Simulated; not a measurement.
Surface energy of the (211) surface of fcc Ni, ferromagnetic in its 1x1 cell, outermost plane spacing 0.72 Å in the ideal cut, worked from total energies, which count from the potentials' own zero.

Level of theory: PBE (plane waves to 420 eV, PAW).

Set-up: 15 atoms, 10.1 Å thick at the start (thin: gaps and levels are the slab's own); mesh 15x6x1; 0.1 eV smearing; dipole correction on; all atoms relaxed; start symmetry kept, larger cells not searched; spin-polarised, no spin-orbit, no U.

```csv
quantity,value
"slab, Ni15",-87591.5503 eV
"bulk cell, Ni, on the slab's in-plane mesh",-5839.7218 eV
area of one face,15.170 Å²
```

Task: What surface energy follows, as the mean over the slab's two faces?

Result: the slab holds N = 15 bulk cells, so E(slab) − N·E(bulk) = 4.277 eV. Divided by 2A = 30.34 Å² this is 141.0 meV/Å², and with 1 eV/Å² = 16.02 J/m², γ = 2.26 J/m².
